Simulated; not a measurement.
Consider the following.

```yaml
crystal:
  lattice:
    - [3.79765, -0.00910, -0.00910]
    - [-0.00910, 3.79765, -0.00910]
    - [-0.00910, -0.00910, 3.79765]
  atoms:
    - { symbol: W, position: [0.00000, 0.00000, 0.00000] }
    - { symbol: O, position: [0.00000, 0.00000, 0.50000] }
    - { symbol: O, position: [0.50000, 0.00000, 0.00000] }
    - { symbol: O, position: [0.00000, 0.50000, 0.00000] }
```

These are PBEsol with spin-orbit coupling, rigid bands (plane waves, PAW) values and carry that method's errors. Condition of this run: uniaxial stress along [111] of 1 GPa (compression positive) (the target of the relaxation). Cell: cell and atoms relaxed with PBEsol, then loaded as said.

Problem. What conductivity effective mass do dilute electrons have at 300 K?

Solution. 0.26 mₑ.

Problem. Predict the hole conductivity mass (n e² τ/σ) at 300 K, by direction if it differs.

Solution. 1.98 mₑ.

Problem. And the band gap?

Solution. 0.40 eV at this level; semilocal functionals usually fall short of the measured gap.

Rigid bands, one relaxation time for all states, no polarons.

WO3 under load (space group R-3m) is not the form stable at room temperature and pressure; it is a metastable, high-pressure, high- or low-temperature or hypothetical form.
